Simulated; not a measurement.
The reference is PtS2 in the CdI2 type structure (space group P-3m1, No. 164; relaxed with 0.1 eV smearing). At this level the layers collapse towards each other: c comes out far shorter than in real PtS2, and the cell is metallic, whereas real bulk PtS2 is a layered semiconductor. The response below is that of the collapsed cell.

```
PtS2
1.0
    3.55954     0.00000     0.00000
   -1.77977     3.08266     0.00000
    0.00000     0.00000     4.38228
Pt S
1 2
Cartesian
  0.00000   0.00000   0.00000
  1.77977   1.02755   1.18919
  0.00000   2.05510   3.19309
```

Cartesian axes are those of the cell as printed.

All numbers come from PBEsol-D3(BJ)/PAW, spin-orbit coupling left out.

Base values:

* **Shortest interatomic distance**: 2.374 Å

It is then changed as follows: uniaxial stress, 0.5 GPa compression along x; all other stress components relax to zero.

### Question
What does the calculation give for the strain response, energy relative to the base and shortest interatomic distance after the change?

### Answer
The strain response (xx, yy, zz) comes out as (−0.25, +0.08, +0.10) %; the energy is nearly the same; the shortest interatomic distance hardly moves (2.373 Å, from 2.374 Å in the base).

Stability under load was not tested beyond the relaxation. All final runs are without spin polarisation.
